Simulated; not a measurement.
Results of LDA (PAW) for CsCl-type PdIn.

Run with plane-wave cutoff 520 eV, 20×20×20 k mesh, Fermi–Dirac smearing of a width set by the program, scalar-relativistic PAW data made under PBE.

Computed at the level's own relaxed cell.

Hill averages of the elastic tensor: K = 150.5 GPa, G = 35.3 GPa. Volume 16.605 Å³/atom, mean atomic mass 110.619 u.

Question: Work out the density, the sound velocities of a polycrystal and the elastic Debye temperature at this level.

Answer: ρ = 1.66054 × 110.619/16.605 = 11.062 g/cm³. v_l = √[(K + 4G/3)/ρ] = 4.226 km/s and v_t = √(G/ρ) = 1.786 km/s. The mean follows from 3/v_m³ = 1/v_l³ + 2/v_t³: v_m = 2.019 km/s. Θ_D = (ħ/k_B) v_m (6π²/V)^(1/3) = 76.38 K Å s/km × 2.019 × 1.5278 Å⁻¹ = 236 K, counting all atoms of the cell.
